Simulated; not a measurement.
Reference: ZnTe (F-43m), PBEsol with spin-orbit coupling, rigid bands (plane waves, PAW); axes and stresses refer to this cell.

```
CELL_PARAMETERS angstrom
      0.00000     3.03301     3.03301
      3.03301     0.00000     3.03301
      3.03301     3.03301     0.00000
ATOMIC_POSITIONS crystal
  Zn 0.50000 0.50000 0.50000
  Te 0.25000 0.25000 0.25000
```

The hole conductivity mass comes out as 0.46 mₑ. The band gap is 0.95 eV and the Seebeck coefficient, n-type 1e19 cm⁻³ is -57 μV/K.

### Question
Change: functional PBE, cell relaxed with it. What happens to hole conductivity mass, band gap, Seebeck coefficient, n-type 1e19 cm⁻³?

### Answer
hole conductivity mass grows to 0.51 mₑ; band gap decreases to 0.80 eV; Seebeck coefficient, n-type 1e19 cm⁻³ decreases in size to -54 μV/K.

### Question
Change: hydrostatic pressure 2 GPa. What happens to hole conductivity mass, band gap, Seebeck coefficient, n-type 1e19 cm⁻³?

### Answer
hole conductivity mass decreases to 0.43 mₑ; band gap increases to 1.13 eV; Seebeck coefficient, n-type 1e19 cm⁻³ rises in size to -62 μV/K.

### Question
Change: hydrostatic pressure 5 GPa. What happens to hole conductivity mass, band gap, Seebeck coefficient, n-type 1e19 cm⁻³?

### Answer
hole conductivity mass falls to 0.40 mₑ; band gap grows to 1.35 eV; Seebeck coefficient, n-type 1e19 cm⁻³ grows in size to -115 μV/K.

### Question
Change: uniaxial stress along [111] of -1 GPa (compression positive). What happens to hole conductivity mass, band gap, Seebeck coefficient, n-type 1e19 cm⁻³?

### Answer
hole conductivity mass decreases to 0.39 mₑ; band gap shrinks to 0.88 eV; Seebeck coefficient, n-type 1e19 cm⁻³ moves little, to -56 μV/K.

### Question
Change: uniaxial stress along [111] of 1 GPa (compression positive). What happens to hole conductivity mass, band gap, Seebeck coefficient, n-type 1e19 cm⁻³?

### Answer
hole conductivity mass decreases to 0.37 mₑ; band gap moves little, to 0.94 eV; Seebeck coefficient, n-type 1e19 cm⁻³ moves little, to -58 μV/K.

Masses are for dilute carriers at 300 K, harmonic means over directions unless an axis is named. Seebeck coefficients are for the stated density at 300 K, with one relaxation time for all states and whether or not that doping can be reached. Stresses and pressures are the targets of the relaxation.  The structure type is held under load, also where the real crystal would transform.
